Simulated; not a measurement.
Consider a periodic stack without vacuum, hcp Ti (0 0 1) on alpha cristobalite (1 0 1) (film strained to the substrate, faces as cut): substrate slab Si16O32, film Ti24, surface cells [[0, 1], [-1, 0]] and [[-3, 0], [-1, -2]], film strained by -1.0 and -0.1 %, faces OSi/OSi and Ti/Ti as cut (like faces can put a slab off its formula). Its start:

```
CELL_PARAMETERS angstrom
      8.72827     0.00002    -0.23402
     -0.00052     5.08301    -0.01946
      2.90040    -1.79556    26.48801
ATOMIC_POSITIONS crystal
  Si 0.00059 0.81185 0.04486
  Si 0.50711 0.32363 0.03191
  Si 0.41135 0.37123 0.14983
  Si 0.89619 0.76506 0.15822
  O  0.17859 0.68994 0.04292
  O  0.44598 0.67981 0.16445
  O  0.48078 0.29488 0.09227
  O  0.01827 0.13804 0.04067
  O  0.51927 0.00237 0.00537
  O  0.89719 0.75509 0.09710
  O  0.93583 0.47459 0.17599
  O  0.22757 0.32588 0.15370
  Si 0.54414 0.88885 0.19749
  Si 0.07196 0.27976 0.18934
  Si 0.06297 0.41689 0.30690
  Si 0.53511 0.82510 0.31485
  O  0.72642 0.84800 0.18336
  O  0.11128 0.72185 0.31981
  O  0.10950 0.33513 0.24792
  O  0.49524 0.18750 0.18703
  O  0.01984 0.97478 0.17983
  O  0.50098 0.84967 0.25681
  O  0.58593 0.52418 0.32295
  O  0.87900 0.39179 0.31883
  Si 0.19492 0.93565 0.35634
  Si 0.71022 0.33392 0.34487
  Si 0.69084 0.47162 0.46494
  Si 0.16950 0.88718 0.47312
  O  0.37982 0.89397 0.35127
  O  0.75317 0.77286 0.47147
  O  0.70527 0.38016 0.40568
  O  0.15432 0.23080 0.34174
  O  0.67021 0.02637 0.33089
  O  0.13325 0.90899 0.41499
  O  0.22390 0.58759 0.48048
  O  0.51429 0.46230 0.48846
  Si 0.82891 0.98523 0.51047
  Si 0.33860 0.39842 0.50668
  Si 0.29474 0.46067 0.62876
  Si 0.77270 0.99338 0.62828
  O  0.01394 0.95019 0.50959
  O  0.43673 0.64956 0.65437
  O  0.31391 0.45287 0.56779
  O  0.79470 0.28206 0.49529
  O  0.30280 0.09173 0.49018
  O  0.75623 0.94314 0.56738
  O  0.77778 0.68153 0.65191
  O  0.13869 0.65089 0.65259
  Ti 0.10367 0.35512 0.70463
  Ti 0.77716 0.36493 0.69619
  Ti 0.95045 0.84532 0.69566
  Ti 0.44367 0.33905 0.70397
  Ti 0.59436 0.84154 0.70260
  Ti 0.27377 0.86506 0.70348
  Ti 0.91121 0.56514 0.78653
  Ti 0.58819 0.53067 0.78503
  Ti 0.76220 0.06140 0.78028
  Ti 0.25682 0.55905 0.78695
  Ti 0.40775 0.05816 0.79232
  Ti 0.08349 0.04471 0.78536
  Ti 0.07183 0.40266 0.87734
  Ti 0.71229 0.41084 0.87525
  Ti 0.89476 0.94301 0.87350
  Ti 0.39265 0.46064 0.87756
  Ti 0.57841 0.90467 0.87019
  Ti 0.20566 0.90244 0.87924
  Ti 0.87436 0.62230 0.95403
  Ti 0.53663 0.64456 0.96400
  Ti 0.70730 0.11494 0.95787
  Ti 0.20033 0.59645 0.97439
  Ti 0.37722 0.11020 0.95165
  Ti 0.02269 0.12333 0.97144
```

The start was prepared with a machine-learned potential and then 24 steps of this same PBE relaxation, so it is already close to the minimum. The result is one local minimum, with the in-plane cell held and forces under 0.04 eV/Å; the film can end far from its bulk form.

Level of theory: PBE (plane waves to 420 eV, PAW). No spin–orbit coupling; the runs are not spin-polarised; PBE gaps are too small against experiment. Its k-point mesh 3×5×1, Fermi–Dirac width 0.05 eV.

Task: Read the geometry of the relaxed interface off this nearly relaxed start.

Result: 
- interface area: 44.4 Å²
- period: 26.53 Å
- gaps between the outermost planes at the two interfaces: 1.09 and 0.83 Å
- O–Ti contacts across the interfaces within 1.22 times the sum of covalent radii: 14, mean 2.07 Å
- Si–Ti contacts across the interfaces within 1.22 times the sum of covalent radii: 12, mean 2.64 Å
